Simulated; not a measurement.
Crystal: FeS2 (Pa-3, 12 atoms a cell, 13.1 Å³ an atom); both levels run on this one cell.

Complex bands along the normal of (001) by the program (plane waves, PAW, no spin-orbit coupling). r2SCAN gives a gap of 0.96 eV and a slowest mid-gap decay of 0.204 1/Å.

Task: What does PBE give on the same cell, and what does that do to the current through 2 nm?

Result: Gap 0.65 eV, κ = 0.173 1/Å. The mid-gap transmission through 2 nm changes by exp(2 × 20 × (0.204 − 0.173)) = a factor of 3.5 against r2SCAN.

The program is a code for electronic structure.
